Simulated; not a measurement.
Antifluorite Li2Te, treated with HSE06-D3(BJ) (PAW).

Numerical settings: plane-wave cutoff 460 eV, 8×8×8 k mesh, Fermi–Dirac smearing 0.01 eV, scalar-relativistic PAW data made under PBE.

Computed at the level's own relaxed cell.

### Question
Give the computed smallest direct gap on the k points sampled, pressure derivative B′ of the bulk modulus, bulk modulus and band gap.

### Answer

- smallest direct gap on the k points sampled: 4.45 eV
- pressure derivative B′ of the bulk modulus: 3.9
- bulk modulus: 33.0 GPa
- band gap: 3.04 eV (on the SCF k mesh)

Spin–orbit coupling is not included; with these elements it can move the gap by several tenths of an eV or more.
